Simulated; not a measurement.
Output of an unnamed-code run (abridged):

```
WARN the atoms were moved onto the symmetric positions of the space group found under crystal.symmetry.tolerance 1.0e-5 (fractional …
WARN dft: RAYON_NUM_THREADS=1 ignored (pool sized by the plan → 1); use --threads N
Pseudopotentials: kind: paw
Pseudopotential: Mn, paw, valence charge 15
Pseudopotential: Br, paw, valence charge 7
Pseudopotential: Rb, paw, valence charge 9
Crystal: 10 atoms, lattice volume = 319.231 Å³
Basis set: ecut = 420.4159175005146 eV, 6279 PW (Γ), exchange–correlation on 108×108×90 points (8 copies of the dense FFT grid, shifted against one another)
Bands: 59, of which v1, the nominal top of the filled ones, is band 45 counted from 1 (44 counted from 0)
Symmetry: 24 space group operations
Space group: P63/mmc (ITA 194), of the structure as read, at distance tolerance 6.8e-5 Å
Magnetic group: BNS 194.263 (UNI 1493), of the structure as read, at distance tolerance 6.8e-5 Å
k-points: 12 of 64
PAW frozen core: Mn, regenerated for the run's functional, and the local potential with it
PAW frozen core: Br, regenerated for the run's functional, and the local potential with it
PAW frozen core: Rb, regenerated for the run's functional, and the local potential with it
Initial density: superposition of atomic densities (chi_scale 0.1, normalization cell, long waves kept (reshape's long-wave potential 0.00 eV rms))
Starting moments: Σ|m| = 8 μB on 2 of 10 sites
Initial wavefunctions: pseudopotential atomic-orbital guess
Eigensolver: davidson
Functional: x = pbesol(κ = 0.804, μ = 0.12345679012345678), c = pbesol(β = 0.046)
SCF iter   1: F=—  HF=-30605.735369 eV  |F-HF|=—  |Δ(HF+E_count)|=         —  Δρ=6.19e-2 (↑6.19e-2 ↓3.56e-2)  dr2=4.06e1  dr2_m=8.37e-1  M=9.353 μB ∫|m|=9.357 μB  β_m=0.30  ethr=3.10e-3  ⟨swp⟩=8.8  Hψ=6562  notcnv=0  defer=37
Mixer restart at iter 1: flushing history
all-band conjugate gradients solve this SCF's bands
preconditioner: auto → Kerker (q_TF=auto, 2.209 Å⁻¹)
spin=Collinear: Kerker preconditioning applied to the charge; magnetization (m = ρ↑ − ρ↓) channel mixes plain (no charge-response kernel on spin).
SCF iter   2: F=—  HF=-30603.477673 eV  |F-HF|=—  |Δ(HF+E_count)|=    2.26e0  Δρ=3.00e-2 (↑3.00e-2 ↓1.38e-2)  dr2=7.60e0  dr2_m=8.55e-1  M=9.972 μB ∫|m|=9.976 μB  β_m=0.38  ethr=3.10e-3  ⟨swp⟩=3.3  Hψ=3148  notcnv=0  defer=143
   [... lines left out ...]
SCF iter   9: F=—  HF=-30601.651746 eV  |F-HF|=—  |Δ(HF+E_count)|=   5.63e-6  S|Δr|=    0.00e0  Δρ=5.70e-5 (↑5.70e-5 ↓2.49e-5)  dr2=1.61e-5  dr2_m=9.50e-7  M=10.000 μB ∫|m|=10.010 μB  β_m=0.96  ethr=1.19e-8  ⟨swp⟩=2.1  Hψ=2320  notcnv=0  defer=142
SCF iter  10: F=—  HF=-30601.651744 eV  |F-HF|=—  |Δ(HF+E_count)|=   1.77e-6  S|Δr|=    0.00e0  Δρ=2.83e-5 (↑2.83e-5 ↓2.13e-5)  dr2=7.45e-6  dr2_m=9.54e-8  M=10.000 μB ∫|m|=10.010 μB  β_m=0.77  ethr=1.19e-8  ⟨swp⟩=2.0  Hψ=2301  notcnv=0  defer=142
SCF iter  11: F=—  HF=-30601.651743 eV  |F-HF|=—  |Δ(HF+E_count)|=   1.21e-6  S|Δr|=    0.00e0  Δρ=1.32e-5 (↑1.32e-5 ↓8.95e-6)  dr2=1.34e-6  dr2_m=2.28e-8  M=10.000 μB ∫|m|=10.010 μB  β_m=0.89  ethr=8.28e-9  ⟨swp⟩=1.5  Hψ=1457  notcnv=0  defer=142
SCF iter  12: F=-30601.651742 eV  HF=-30601.651742 eV  |F-HF|=5.82e-8  |Δ(HF+E_count)|=   1.99e-7  S|Δr|=    0.00e0  Δρ=2.43e-6 (↑2.43e-6 ↓2.34e-6)  dr2=8.32e-8  dr2_m=6.71e-10  M=10.000 μB ∫|m|=10.010 μB  ethr=1.11e-10  ⟨swp⟩=14.8  Hψ=8637  notcnv=0
SCF 1 converged in 12 iterations: F = -30601.651742 eV  dr2 = 8.32e-8
WARN: an SCF from antiferromagnetic starting moments (-4.47, 4.47, 0.00, 0.00, 0.00, 0.00, 0.00, 0.00, 0.00, 0.00 Bohr magnetons, atom by atom) was not made, …
Stability not checked (fill_not_monotonic)
SCF converged after 12 iterations
Magnetization: 10.0000 μB (50.0000 up, 40.0000 down)
Absolute magnetization: 10.0079 μB (∫|ρ↑−ρ↓|, with the PAW one-centre terms)
Spin contamination: 0.0150 ħ² per cell (⟨S²⟩ above its minimum at these occupations)
Per-site moments (μB) at R_I (Å): [(4.3883172831130235, 1.1116954717241645), (4.388317283113019, 1.1116954717241645), (0.07782932308199927, 1.1116954717241645), (0.0778293230819995, 1.111695471724165), (0.07782932308199908, 1.1116954717241647), [...]
Free energy (F): -30601.651742 eV
Harris-Foulkes:  -30601.651742 eV  (|F-HF|=5.82e-8)
Internal energy: -30601.651742 eV  (E = F + TS)
E sigma→0 (E₀):  -30601.651742 eV
Fermi energy:    4.606256 eV
Step filling:    the computed levels leave a gap of 0.9460 eV = 9.5 smearing widths
--- Per-component energies (eV) ---
  E_band       = -1043.094248
  E_kinetic    = 1781.028476
  E_local      = -9688.527458  (includes V_loc(G=0)·N_el)
  E_nonlocal   = 1282.800833
  E_hartree    = 3761.509830
   [... lines left out ...]
--- Stress (GPa, compression-positive) ---
       -1.642653       0.000000       0.000000
        0.000000      -1.642653       0.000000
        0.000000       0.000000      -1.006064
  P = ⅓ Tr σ = -1.4305 GPa (-14.305 kbar)
  The stress holds the Pulay correction. Without it, at fixed plane waves, as pw.x and ABINIT print it: P = -1.4457 GPa
--- Band table (eV; the first three rows and the last of 24) ---
  k-point 0 ↑: bands = ["-76.8617", "-76.8601", "-45.7649", "-45.7389", "-45.7351", "-45.7351", "-45.7327", "-45.7327", "-22.3299", "-22.3282", "-10.8540", "-10.3955", "-10.3537", "-10.3537", "-10.2153", "-10.2153", "-6.4500", "-6.4329", "-6.4329", [...]
  k-point 1 ↑: bands = ["-76.8615", "-76.8603", "-45.7611", "-45.7427", "-45.7348", "-45.7348", "-45.7331", "-45.7331", "-22.3296", "-22.3284", "-10.7938", "-10.4708", "-10.3327", "-10.3327", "-10.2347", "-10.2347", "-6.4373", "-6.4323", "-6.4323", [...]
  k-point 2 ↑: bands = ["-76.8609", "-76.8609", "-45.7519", "-45.7519", "-45.7339", "-45.7339", "-45.7339", "-45.7339", "-22.3289", "-22.3289", "-10.6397", "-10.6397", "-10.2829", "-10.2829", "-10.2829", "-10.2829", "-6.4255", "-6.4255", "-6.4255", [...]
  k-point 11 ↓: bands = ["-72.1069", "-72.1069", "-41.0860", "-41.0860", "-41.0558", "-41.0558", "-41.0558", "-41.0558", "-22.3269", "-22.3269", "-10.4475", "-10.4475", "-10.2924", "-10.2924", "-10.1880", "-10.1880", "-6.4141", "-6.4141", "-6.4070", [...]
```

The structure:

```xyz
10
Lattice="7.5993 0.0000 0.0000 -3.7997 6.5812 0.0000 0.0000 0.0000 6.3830" Properties=species:S:1:pos:R:3 pbc="T T T"
Mn     0.0000     0.0000     0.0000
Mn     0.0000     0.0000     3.1915
Br     0.0000     2.1718     1.5958
Br     5.7185     1.0859     4.7873
Br     1.9188     5.4953     1.5958
Br     3.7997     4.4094     4.7873
Br    -1.9188     5.4953     1.5958
Br     1.8808     1.0859     4.7873
Rb     0.0000     4.3875     4.7873
Rb     3.7997     2.1937     1.5958
```
Moments meant for the start (each program seeds them in its own way; μB, in the order of the atoms Mn Mn Br Br Br Br Br Br Rb Rb): 4.0 4.0 0.0 0.0 0.0 0.0 0.0 0.0 0.0 0.0.

Q: What input produced this log?

A: Other spellings and defaults could give the same log, and not every line can be read from it. The input that was run (DFT, PBEsol, plane waves, default PAW files made with PBE):

Unnamed-code input:
```yaml
# RbMnBr3
crystal:
  lattice:
    - [7.599312, 0.000000, 0.000000]
    - [-3.799656, 6.581197, 0.000000]
    - [0.000000, 0.000000, 6.383020]
  atoms:
    - { symbol: Mn, position_ang: [0.000000, 0.000000, 0.000000], spin: 4.0 }
    - { symbol: Mn, position_ang: [0.000000, 0.000000, 3.191510], spin: 4.0 }
    - { symbol: Br, position_ang: [-0.000000, 2.171795, 1.595755] }
    - { symbol: Br, position_ang: [5.718482, 1.085898, 4.787265] }
    - { symbol: Br, position_ang: [1.918826, 5.495299, 1.595755] }
    - { symbol: Br, position_ang: [3.799656, 4.409402, 4.787265] }
    - { symbol: Br, position_ang: [-1.918826, 5.495299, 1.595755] }
    - { symbol: Br, position_ang: [1.880830, 1.085898, 4.787265] }
    - { symbol: Rb, position_ang: [-0.000004, 4.387467, 4.787265] }
    - { symbol: Rb, position_ang: [3.799660, 2.193730, 1.595755] }
basis:
  ecutwfc: 30.9 Ry
kpoints:
  mp_grid: { grid: [4, 4, 4] }
hamiltonian:
  xc: pbesol
  pseudopotentials: { kind: paw }
magnetization:
  spin_polarized: true
scf:
  occupations: { method: cold, width: 0.0073 Ry }
output:
  forces: true
  eigenvalues: true
  stress: true
```

The starting cell comes from a database of published, mostly measured structures (it also holds non-ambient and calculated ones), without a prior relaxation at this level. Its lattice was rescaled by a random factor within 2.5 % of one. The magnetic order is the one reached from the typed start; others were not searched systematically. The program warned that, by what it read of turns of the moments, another magnetic order lies lower. The unnamed code's pressure includes its estimate of the finite-basis (Pulay) stress.

The unnamed code is a quantum-chemistry and plane-wave program.
